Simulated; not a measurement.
Worked example: phonon calculation (2×2×2 q-mesh) of BaTiO₃ (Pm-3m, 5 atoms in the cell).

Computed with PBE (plane waves, PAW).

```
CELL_PARAMETERS angstrom
      4.01200     0.00000     0.00000
      0.00000     4.01200     0.00000
      0.00000     0.00000     4.01200
ATOMIC_POSITIONS crystal
  Ba 0.00000 0.00000 0.00000
  Ti 0.50000 0.50000 0.50000
  O  0.50000 0.00000 0.50000
  O  0.00000 0.50000 0.50000
  O  0.50000 0.50000 0.00000
```

Reference input (self-consistent single point, DFT, PBE, plane waves, default PAW files): basis.ecutwfc = 420 eV; kpoints.mp_grid.grid = 6 6 6; hamiltonian.xc = pbe; hamiltonian.pseudopotentials = {kind: paw} (the program's default PAW files); scf.occupations.method = fermi_dirac; scf.occupations.width = 0.01 eV. This run's input differs from it in these lines:

```diff
@@ -23,8 +23,8 @@
   occupations:
-    method: fermi_dirac
-    width: 0.01
-output:
-  forces: true
-  eigenvalues: true
-  stress: true
+    method: fixed
+phonons:
+  method: dfpt
+  qmesh: [2, 2, 2]
+  dielectric: true
+  rigid_motions: translations
```

Output (repeated stretches shortened):

```
SCF iter   1: F=—  HF=-10159.564542 eV  |F-HF|=—  |Δ(HF+E_count)|=         —  Δρ=1.51e-3  dr2=7.23e-4  ethr=1.77e-3  ⟨swp⟩=4.3  Hψ=8428  notcnv=0  defer=158
all-band conjugate gradients solve this SCF's bands
preconditioner: auto → Resta (q_TF=auto, 2.519 Å⁻¹)
SCF iter   2: F=—  HF=-10159.564824 eV  |F-HF|=—  |Δ(HF+E_count)|=   2.82e-4  Δρ=8.60e-4  dr2=2.48e-4  ethr=1.81e-6  ⟨swp⟩=2.0  Hψ=4415  notcnv=0  defer=225
   [... lines left out ...]
SCF iter   5: F=—  HF=-10159.564940 eV  |F-HF|=—  |Δ(HF+E_count)|=   6.08e-6  Δρ=4.38e-5  dr2=1.08e-6  ethr=3.04e-8  ⟨swp⟩=2.4  Hψ=3228  notcnv=0  defer=80
SCF iter   6: F=—  HF=-10159.564940 eV  |F-HF|=—  |Δ(HF+E_count)|=   2.19e-7  Δρ=4.58e-6  dr2=9.39e-9  ethr=2.70e-9  ⟨swp⟩=2.0  Hψ=3205  notcnv=0  defer=80
SCF iter   7: F=—  HF=-10159.564940 eV  |F-HF|=—  |Δ(HF+E_count)|=   1.14e-8  Δρ=1.20e-6  dr2=1.00e-9  ethr=2.35e-11  ⟨swp⟩=2.0  Hψ=3404  notcnv=0  defer=80
SCF iter   8: F=-10159.564940 eV  HF=-10159.564940 eV  |F-HF|=3.09e-11  |Δ(HF+E_count)|=  6.78e-10  Δρ=2.53e-7  dr2=4.17e-11  ethr=1.00e-12  ⟨swp⟩=11.6  Hψ=14726  notcnv=0
SCF 1 converged in 8 iterations: F = -10159.564940 eV  dr2 = 4.17e-11
DFPT response loops at Γ: preconditioner auto → none (the input reference at scf.mixing.eps_inf says where Resta's filter doesn't serve); β = 0.50 …
── the response to a field inside a basis, on 8×8×8 k-points: an SCF that follows is theirs, and a resumed run solves both again ──
Crystal: 5 atoms, lattice volume = 64.578 Å³
Bands: 21, of which v1, the nominal top of the filled ones, is band 20 counted from 1 (19 counted from 0)
k-points: 20 of 512
Initial density: handed on by an earlier stage of this run
Initial wavefunctions: pseudopotential atomic-orbital guess (no wavefunctions were taken with the density)
Eigensolver: Dense (20 Hₖ)
   [... lines left out ...]
WARN: on the 16×16×16 q-mesh 189 entries of the irreducible table, 1.140e0 modes per cell, the lowest at -236.91 cm⁻¹, stand at or below zero and are read as …
Free energy (F): -10159.564940 eV
Fermi energy:    10.203262 eV
   [... lines left out ...]
  largest difference from the sums on the solved wave vectors: F 1.24e-1 eV, S 1.88e-4 and C_V 6.30e-5 eV/K
  zero-point energy: 0.258327 eV/cell   skipped modes (ω ≤ 0): 192, of them read as no rigid motion or as one in doubt …
```

The ground state converged in 8 iterations. With the second self-consistent run, on 8×8×8 k-points for the response to a field, the total is 13.

Summary of the result:
- Free energy E − TS (on the zero of these files): -10159.5649 eV
- Top of the valence band (on the code's own zero): 10.20 eV
- Gap on the k-point mesh: 1.79 eV
- Zone-centre frequencies (cm⁻¹; negative means imaginary): -237, -237, -237, 0, 0, 0, 166, 166, 166, 280, 280, 280, 457, 457, 457
- ε∞ at this k-point mesh, which may be far from converged in small-gap cells (xx, yy, zz): 6.70, 6.70, 6.70
- Born charges at this mesh (mean of the diagonal, e): Ba 2.76, Ti 7.38, O -3.38, O -3.38, O -3.38

The starting cell has typed, rounded lattice constants, without a prior relaxation at this level. Its lattice was rescaled by up to half a per cent. The frequencies listed for the zone centre hold no LO-TO term.

Cost on one core of a shared machine: roughly 6 min.

Keys are those of the program.
